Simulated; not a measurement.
## F on the 1x1 (01-12) surface of corundum (cut with top plane 2 O), one in a 1x1 cell, started at the site 'over O at depth 0.9 Å'

Host crystal: corundum, with a band gap (PBE, scalar-relativistic without spin-orbit coupling).

Level of theory: r2SCAN, at the PBE geometry and the start's symmetry (plane waves to 500 eV, PAW).

Model: 31-atom slab, 9.1 Å thick at the start under the adsorbate (thin: gaps and levels are the slab's own), 4x4x1 mesh, Fermi-Dirac 0.01 eV, dipole correction, single point; no symmetry held, on the structure that PBE left; spin-polarised, ending with about 1.0 μB a cell, a value that depends on the mesh; orders that need a larger cell were not tried, no spin-orbit, no U, no dispersion correction. Its gap by band count is narrow, 0.05 eV on this mesh, and the smearing reaches across it. The program's check for a lower electronic state was not made. At the end it is bonded to Al. In PBE it is, or lies within 0.03 eV of, the lowest of the starts that converged; the order may differ at this level.

```json
{
  "energy of the end state, in which the adsorbate broke or entered a bond of the host, against ½ F2(g) at the same level": "-42.4 kcal/mol",
  "change_of_the_step_from_the_bottom_to_the_top_vacuum_level_against_the_clean_slab": "2.55 eV",
  "height of the binding atom over the mean of the host atoms within 0.3 Å of the top one": "1.542 Å",
  "caution": "the clean host was not checked against rearrangement in a larger or rattled cell",
  "note": "in the relaxation the adsorbate left its starting site by 1.3 Å",
  "cost": "roughly 7 core-minutes"
}
```

A negative adsorption energy means that the adsorbate is more stable on the surface than in its reference.
